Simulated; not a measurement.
We look at the energy change from cell B to cell A (1 La replaced by Ba, in a slab cell with one atom a plane). Reaction: cell B + Ba (bcc) → cell A + La (P6₃/mmc). The sign is products less reactants.

Cell A: a slab of LaB6 (Pm-3m) cut along (100), 36 atoms, square cell of 4.15 Å (17.3 Å²), symmetry P4mm within 0.02 Å, 20.5 Å thick under 16 Å of vacuum, in-plane vectors held at the crystal's; planes from bottom to top: LaB | B4 | B | La | B | B4 | B | La | … | La | B | B4 | B | La | B | B4 | B | Ba, its two faces unlike (dipole correction applied); added, foreign or displaced atoms, above the top plane: Ba bound to 12 B at 3.05–3.08 Å; spin state with PBE: no moments, k-point mesh 5×5×1.
```
CELL_PARAMETERS angstrom
      4.15449     0.00000     0.00000
      0.00000     4.15449     0.00000
      0.00000     0.00000    36.77246
ATOMIC_POSITIONS crystal
  La 0.00000 0.00000 0.22586
  B  0.79978 0.50000 0.27338
  B  0.20022 0.50000 0.27338
  B  0.50000 0.79978 0.27338
  B  0.50000 0.20022 0.27338
  B  0.50000 0.50000 0.30778
  B  0.50000 0.50000 0.23761
  La 0.00000 0.00000 0.32911
  B  0.80009 0.50000 0.38685
  B  0.19991 0.50000 0.38685
  B  0.50000 0.80009 0.38685
  B  0.50000 0.19991 0.38685
  B  0.50000 0.50000 0.42068
  B  0.50000 0.50000 0.35288
  La 0.00000 0.00000 0.44372
  B  0.80028 0.50000 0.49979
  B  0.19972 0.50000 0.49979
  B  0.50000 0.80028 0.49979
  B  0.50000 0.19972 0.49979
  B  0.50000 0.50000 0.53368
  B  0.50000 0.50000 0.46589
  La 0.00000 0.00000 0.55675
  B  0.80019 0.50000 0.61275
  B  0.19981 0.50000 0.61275
  B  0.50000 0.80019 0.61275
  B  0.50000 0.19981 0.61275
  B  0.50000 0.50000 0.64665
  B  0.50000 0.50000 0.57882
  La 0.00000 0.00000 0.66934
  B  0.79835 0.50000 0.72599
  B  0.20165 0.50000 0.72599
  B  0.50000 0.79835 0.72599
  B  0.50000 0.20165 0.72599
  B  0.50000 0.50000 0.76083
  B  0.50000 0.50000 0.69194
  Ba 0.00000 0.00000 0.78342
```

Cell B: a slab of LaB6 (Pm-3m) cut along (100), 36 atoms, square cell of 4.15 Å (17.3 Å²), symmetry P4/mmm within 0.02 Å, 20.2 Å thick under 17 Å of vacuum, in-plane vectors held at the crystal's; planes from bottom to top: LaB | B4 | B | La | B | B4 | B | La | … | B | La | B | B4 | B | La | B | B4 | LaB; all atoms within 0.5 Å of the crystal's sites, in a cell too small to show a reconstruction; spin state with PBE: run without spin, k-point mesh 5×5×1.
```xyz
36
Lattice="4.1545 0.0000 0.0000 0.0000 4.1545 0.0000 0.0000 0.0000 36.7725" Properties=species:S:1:pos:R:3 pbc="T T T"
La     0.0000     0.0000     8.3070
B      3.3229     2.0772    10.0606
B      0.8316     2.0772    10.0606
B      2.0772     3.3229    10.0606
B      2.0772     0.8316    10.0606
B      2.0772     2.0772    11.3233
B      2.0772     2.0772     8.7460
La     0.0000     0.0000    12.1118
B      3.3238     2.0772    14.2320
B      0.8307     2.0772    14.2320
B      2.0772     3.3238    14.2320
B      2.0772     0.8307    14.2320
B      2.0772     2.0772    15.4767
B      2.0772     2.0772    12.9840
La     0.0000     0.0000    16.3344
B      3.3261     2.0772    18.3862
B      0.8284     2.0772    18.3862
B      2.0772     3.3261    18.3862
B      2.0772     0.8284    18.3862
B      2.0772     2.0772    19.6330
B      2.0772     2.0772    17.1395
La     0.0000     0.0000    20.4381
B      3.3238     2.0772    22.5405
B      0.8307     2.0772    22.5405
B      2.0772     3.3238    22.5405
B      2.0772     0.8307    22.5405
B      2.0772     2.0772    23.7885
B      2.0772     2.0772    21.2958
La     0.0000     0.0000    24.6607
B      3.3229     2.0772    26.7119
B      0.8316     2.0772    26.7119
B      2.0772     3.3229    26.7119
B      2.0772     0.8316    26.7119
B      2.0772     2.0772    28.0265
B      2.0772     2.0772    25.4491
La     0.0000     0.0000    28.4655
```

Reference: La (P6₃/mmc), 4 atoms in the cell, k-point mesh 18×18×6 on the run's own vectors. Conventional cell: a = 3.769 Å, b = 3.769 Å, c = 12.113 Å, α = 90.00°, β = 90.00°, γ = 120.00°.

Reference: Ba (bcc, Im-3m), 1 atom in the cell, k-point mesh 18×18×18 on the run's own vectors. Conventional cell: a = 5.0200 Å, b = 5.0200 Å, c = 5.0200 Å, α = 90.00°, β = 90.00°, γ = 90.00°.

Plane-wave PAW calculations with the program, its PAW set soft_1, cutoff 420 eV, 500 eV for r2SCAN. The structures are at rest with PBE, within the held lattices; other levels are single points on them. Neutral cells; Fermi-Dirac smearing of at most 0.10 eV in the solids, energies taken to zero width. The lattices are those relaxed with PBE, so at other levels the solids can be strained, which adds to the spread. Larger cells are relaxed from a start prepared with the learned potential CHGNet, on a coarser mesh till forces fall under 0.03 eV/Å, which some starts already meet. A dispersion term (D3(BJ), or D4 for r2SCAN) was computed beside these levels and is taken off wherever the name lacks it. Space groups of crystals are read within 0.01 Å. Nuclei at rest; no vibrational terms. Cells are local rest points, mostly with their start's symmetry. The runs are scalar-relativistic, without spin-orbit coupling. No correction for cell size. Cell A has symmetry P4mm within 0.02 Å and got no random move, so less symmetric positions, which may lie lower, weren't tried.

### Question
Estimate the value that PBE returns for this input.

### Answer
0.36 eV, for cell B + Ba (bcc) → cell A + La (P6₃/mmc).

### Question
What do the other levels give, and how wide is the spread?

### Answer
| Method | value (eV) | less PBE |
|---|---|---|
| r2SCAN | 0.27 | -0.09 |

The levels shown span 0.09 eV, from r2SCAN (0.27) to PBE (0.36).
